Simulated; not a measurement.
**What pressure −1 GPa does to Ge2Sb2Te5**

Base system: Ge2Sb2Te5 (Kooi stacking, space group P-3m1, No. 164; a = 4.223 Å, c = 16.871 Å).

It is then changed as follows: a negative pressure, −1 GPa.

Method: PBEsol (PAW, without spin-orbit coupling). Settings: 9×9×2 k-points, 0.05 eV Fermi–Dirac smearing.

```tsv
quantity	base	changed	shift
density	6.54 g/cm³	6.33 g/cm³	-0.21 g/cm³
lattice parameter a	422.3 pm	424.9 pm	+2.55 pm
c/a ratio	3.995	4.053	+0.058
shortest interatomic distance	294.8 pm	296.6 pm	+1.8 pm
enthalpy H = E + PV relative to the base's energy	–	-0.18 eV/atom	–
band gap	0.14 eV	0.33 eV	+0.19 eV
gap character	indirect, Γ → K–Γ (88 % along), but nearly direct	indirect, Γ → K–Γ (88 % along)	–
smallest direct gap	0.15 eV	0.38 eV	+0.23 eV
width of the top valence band	1.41 eV	1.10 eV	-0.31 eV
hole mass	–	0.35 mₑ along c, 0.049 mₑ across (at Γ)	–
valence-band top at Γ (three highest levels, from the VBM)	0.00, -0.85, -1.13 eV	0.00, -0.71, -0.99 eV	–
```

Cost of the whole job for the changed cell (relaxation, final SCF and bands): about 7 core-minutes (a rough figure).

Spin-orbit coupling, missing from the scalar runs, can matter with Sb and Te. Load acts through the strain it causes; cell and atoms are relaxed under it. Masses are band curvatures over ±0.01 Å⁻¹ around the edge. No phonon test of stability was made. A zero or small gap of Ge2Sb2Te5 can be the functional's error rather than a property of the material.
